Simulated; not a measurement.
This concerns the energy of configuration A over configuration B. The value is E(A) − E(B).

Cell A: a supercell of 72 sites of SiC (4H, P6₃mc) with Nb on a Si site (4 C at 2.05–2.10 Å); an odd number of electrons; spin state with PBE: net moment 1.0 μB a cell, k-point mesh 3×3×2.
```
CELL_PARAMETERS angstrom
      9.28236     0.00000     0.00000
     -4.64118     8.03876     0.00000
      0.00000     0.00000    10.12934
ATOMIC_POSITIONS crystal
  Si 0.22214 0.11119 0.93741
  Si 0.11099 0.22234 0.43762
  Si 0.00296 0.00317 0.68703
  Si 0.00062 0.00092 0.18804
  C  0.22214 0.11119 0.74945
  C  0.11088 0.22245 0.25021
  C  0.99994 0.00006 0.49976
  C  0.00099 0.00151 0.00147
  Si 0.22230 0.44448 0.93815
  Si 0.11099 0.55531 0.43762
  Si 0.00000 0.33333 0.68789
  Si 0.00000 0.33333 0.18784
  C  0.22236 0.44451 0.74989
  C  0.11088 0.55510 0.25021
  C  0.00000 0.33333 0.50063
  C  0.00000 0.33333 0.00038
  Si 0.22214 0.77761 0.93741
  Si 0.11124 0.88895 0.43759
  Si 0.00296 0.66646 0.68703
  Si 0.00062 0.66637 0.18804
  C  0.22214 0.77761 0.74945
  C  0.11111 0.88889 0.24961
  C  0.99994 0.66655 0.49976
  C  0.00099 0.66614 0.00147
  Si 0.55572 0.11119 0.93741
  Si 0.44438 0.22210 0.43759
  Si 0.33333 0.00000 0.68762
  Si 0.33333 0.00000 0.18757
  C  0.55572 0.11119 0.74945
  C  0.44445 0.22222 0.24961
  C  0.33333 0.00000 0.50036
  C  0.33333 0.00000 0.99976
  Si 0.55308 0.43949 0.94034
  Si 0.44374 0.55520 0.43563
  Si 0.33017 0.33037 0.68703
  Si 0.33241 0.33271 0.18804
  C  0.54482 0.42297 0.75603
  C  0.44348 0.55508 0.24756
  C  0.33328 0.33339 0.49976
  C  0.33182 0.33235 0.00147
  Si 0.55308 0.78026 0.94034
  Si 0.44438 0.88895 0.43759
  Si 0.33017 0.66646 0.68703
  Si 0.33241 0.66637 0.18804
  C  0.54482 0.78851 0.75603
  C  0.44445 0.88889 0.24961
  C  0.33328 0.66655 0.49976
  C  0.33182 0.66614 0.00147
  Si 0.88885 0.11104 0.93815
  Si 0.77802 0.22234 0.43762
  Si 0.66687 0.00317 0.68703
  Si 0.66697 0.00092 0.18804
  C  0.88882 0.11097 0.74989
  C  0.77823 0.22245 0.25021
  C  0.66678 0.00006 0.49976
  C  0.66719 0.00151 0.00147
  Si 0.88885 0.44448 0.93815
  Si 0.77813 0.55520 0.43563
  Si 0.66687 0.33037 0.68703
  Si 0.66697 0.33271 0.18804
  C  0.88882 0.44451 0.74989
  C  0.77826 0.55508 0.24756
  C  0.66678 0.33339 0.49976
  C  0.66719 0.33235 0.00147
  Si 0.89385 0.78026 0.94034
  Si 0.77813 0.88959 0.43563
  Nb 0.66667 0.66667 0.69754
  Si 0.66667 0.66667 0.18680
  C  0.91036 0.78851 0.75603
  C  0.77826 0.88985 0.24756
  C  0.66667 0.66667 0.48979
  C  0.66667 0.66667 0.99617
```

Cell B: a supercell of 72 sites of SiC (4H, P6₃mc) with Nb on a Si site (4 C at 2.05 Å); an odd number of electrons; spin state with PBE: net moment 1.0 μB a cell, k-point mesh 3×3×2.
```xyz
72
Lattice="9.2824 0.0000 0.0000 -4.6412 8.0388 0.0000 0.0000 0.0000 10.1293" Properties=species:S:1:pos:R:3 pbc="T T T"
Si     1.5471     0.8790     9.5005
Si    -0.0097     1.7659     4.4388
Si     0.0017    -0.0010     6.9714
Si     0.0003    -0.0001     1.9075
C      1.5471     0.8757     7.6109
C      0.0020     1.7867     2.5315
C      0.0015    -0.0009     5.0727
C     -0.0012     0.0007     0.0128
Si    -0.0040     3.5705     9.4991
Si    -1.5696     4.4678     4.4388
Si    -1.5474     2.6794     6.9686
Si    -1.5465     2.6799     1.9049
C     -0.0024     3.5714     7.5973
C     -1.5458     4.4676     2.5315
C     -1.5478     2.6792     5.0686
C     -1.5478     2.6791     0.0074
Si    -1.5593     6.2594     9.5005
Si    -3.0941     7.1456     4.4367
Si    -3.0941     5.3611     6.9714
Si    -3.0941     5.3595     1.9075
C     -1.5622     6.2611     7.6109
C     -3.0941     7.1456     2.5335
C     -3.0941     5.3609     5.0727
C     -3.0941     5.3578     0.0128
Si     4.6404     0.8927     9.5029
Si     3.1038     1.7659     4.4388
Si     3.0924    -0.0010     6.9714
Si     3.0939    -0.0001     1.9075
C      4.6404     0.8927     7.5962
C      3.0921     1.7867     2.5315
C      3.0926    -0.0009     5.0727
C      3.0953     0.0007     0.0128
Si     3.0981     3.5705     9.4991
Nb     1.5471     4.4660     4.3867
Si     1.5471     2.6602     7.0015
Si     1.5471     2.6589     1.8649
C      3.0965     3.5714     7.5973
C      1.5471     4.4660     2.3408
C      1.5471     2.5522     5.1285
C      1.5471     2.6636    -0.0223
Si     1.5471     6.2569     9.4991
Si    -0.0129     7.1642     4.4388
Si    -0.0168     5.3689     7.0015
Si    -0.0179     5.3695     1.8649
C      1.5471     6.2552     7.5973
C     -0.0007     7.1436     2.5315
C     -0.1103     5.4228     5.1285
C     -0.0138     5.3672    -0.0223
Si     7.7361     0.8927     9.5029
Si     6.1882     1.7864     4.4348
Si     6.1882     0.0004     6.9686
Si     6.1882    -0.0006     1.9049
C      7.7361     0.8927     7.5962
C      6.1882     1.7864     2.5318
C      6.1882     0.0009     5.0686
C      6.1882     0.0009     0.0074
Si     6.1882     3.5737     9.5029
Si     4.6638     4.4678     4.4388
Si     4.6415     2.6794     6.9686
Si     4.6406     2.6799     1.9049
C      6.1882     3.5737     7.5962
C      4.6399     4.4676     2.5315
C      4.6419     2.6792     5.0686
C      4.6420     2.6791     0.0074
Si     4.6534     6.2594     9.5005
Si     3.1070     7.1642     4.4388
Si     3.1109     5.3689     7.0015
Si     3.1121     5.3695     1.8649
C      4.6563     6.2611     7.6109
C      3.0948     7.1436     2.5315
C      3.2044     5.4228     5.1285
C      3.1080     5.3672    -0.0223
```

Computed with an electronic-structure code (plane waves, PAW), the program's default PAW set, cutoff 420 eV, 500 eV for r2SCAN. The structures are at rest with PBE, within the held lattices; other levels are single points on them. HSE06 runs on coarser k-point meshes, mended by the PBE difference between the two meshes. Some cells are metallic or hold partly filled levels, where a hybrid on a coarse mesh is less sure. Neutral cells; Fermi-Dirac smearing of at most 0.05 eV in the solids, energies taken to zero width. The lattices are those relaxed with PBE, so at other levels the solids can be strained, which adds to the spread. Larger cells are relaxed from a start prepared with the learned potential CHGNet, on a coarser mesh till forces fall under 0.03 eV/Å, which some starts already meet. A dispersion term (D3(BJ), or D4 for r2SCAN) was computed beside these levels and is taken off wherever the name lacks it. The PAW files were made for PBE and serve at the other functionals too. Space groups of crystals are read within 0.01 Å. Static lattices, no vibrational contributions. No structure search was made; lower ones may exist. Spin states are those reached from the starting moments, not proven ground states. Values are for these cell sizes. The state moves with the level: B has a net moment of 0.8 μB with LDA and 1.0 μB with PBE. Cell A has symmetry P3m1 within 0.02 Å and got no random move, so less symmetric positions, which may lie lower, weren't tried. Cell B has symmetry P3m1 within 0.02 Å and got no random move, so less symmetric positions, which may lie lower, weren't tried.

Levels: PBE, PBE+D3(BJ), LDA, r2SCAN, r2SCAN+D4, HSE06.

Question: Which lies lower at each level?

Answer: too close to call: PBE (-0.02), PBE+D3(BJ) (-0.02), LDA (-0.01), HSE06 (-0.03); A: r2SCAN (-0.07), r2SCAN+D4 (-0.07) (values in eV; within 0.05 eV of zero counts as too close to call). The levels shown span 0.06 eV, from r2SCAN (-0.07) to LDA (-0.01).

The program is an electronic-structure code.
